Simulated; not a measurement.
Functionals compared on OH on the 1x1 (111) surface of fcc Pt, one in a 2x2 cell, started at the site 'hollow Pt-Pt-Pt over Pt at depth 2.3 Å', in the program (plane waves, PAW). The structure was relaxed with PBE; the other rows are single points on it, each with its references at the same level. Cutoff 420 eV (500 eV for r2SCAN).

Model: 18-atom slab, 6.9 Å thick at the start under the adsorbate (thin: gaps and levels are the slab's own), 6x6x1 mesh, Fermi-Dirac 0.1 eV, dipole correction, 8 atoms held, the rest relaxed; no symmetry held; no spin, no spin-orbit, no U, no dispersion correction. At the end it is bonded to 2 Pt. In PBE it is, or lies within 0.03 eV of, the lowest of the starts that converged. These notes are the PBE run's. Adsorption energies are against H2O(g) − ½ H2(g). A negative adsorption energy means that the adsorbate is more stable on the surface than in its reference.

```csv
functional,adsorption energy (eV),work function of the top face (eV),change of the work function (eV),rough cost of the single point
PBE,0.94,5.19,-0.49,–
RPBE,1.14,5.05,-0.46,about 3 core-minutes (a rough figure)
r2SCAN,…,…,…,around 6 core-minutes (rough)
```

Task: Some entries are withheld; supply them.

Result: 
- r2SCAN, adsorption energy (eV): 0.74
- r2SCAN, work function of the top face (eV): 5.30
- r2SCAN, change of the work function (eV): -0.45

The program is an electronic-structure code.
